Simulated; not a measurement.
Given:

End structure of O on the 1x1 (001) (indexed on the two-atom tetragonal cell) surface of TiAl (cut with top plane Al), one in a 2x2 cell, started at the site 'bridge Al-Al (span 2.8 Å)':

```xyz
21
Lattice="5.6510 0.0000 0.0000 0.0000 5.6510 0.0000 0.0000 0.0000 27.5000" Properties=species:S:1:pos:R:3 pbc="T T T"
Al     0.0000     0.0000     9.7846
Al     0.0000     2.8255     9.7846
Al     2.8255     0.0000     9.7846
Al     2.8255     2.8255     9.7846
Ti     1.4127     1.4127    11.6905
Ti     1.4127     4.2382    11.6905
Ti     4.2382     1.4127    11.6905
Ti     4.2382     4.2382    11.6905
Al     0.0000    -0.0219    13.7508
Al     0.0000     2.8474    13.7508
Al     2.8255    -0.0239    13.7599
Al     2.8255     2.8494    13.7599
Ti     1.4070     1.4127    15.7472
Ti     1.3715     4.2382    15.9050
Ti     4.2440     1.4127    15.7472
Ti     4.2795     4.2382    15.9050
Al     0.0000     0.0617    17.8604
Al     0.0000     2.7638    17.8604
Al     2.8255     0.0096    17.6325
Al     2.8255     2.8159    17.6325
O      0.0000     1.4127    19.0063
```

Slab: 21 atoms, 7.9 Å thick at the start under the adsorbate (thin: gaps and levels are the slab's own); k 5x5x1, smearing 0.1 eV, dipole-corrected; single point; on the structure that PBE left under its start's symmetry; no spin, no spin-orbit, no U, no dispersion correction. At the end it is bonded to 2 Al. In PBE it is, or lies within 0.03 eV of, the lowest of the starts that converged; the order may differ at this level.

A negative adsorption energy means that the adsorbate is more stable on the surface than in its reference.

Problem. Predict the adsorption energy against ½ O2(g) at the same level from r2SCAN, at the PBE geometry.

Solution. -3.82 eV

Problem. Give the change of the step from the bottom to the top vacuum level, against the clean slab at the level r2SCAN, at the PBE geometry.

Solution. 0.69 eV

Problem. Give the change of the work function at the level r2SCAN, at the PBE geometry.

Solution. 0.64 eV

Problem. What is the computed work function of the top face (r2SCAN, at the PBE geometry)?

Solution. 4.79 eV
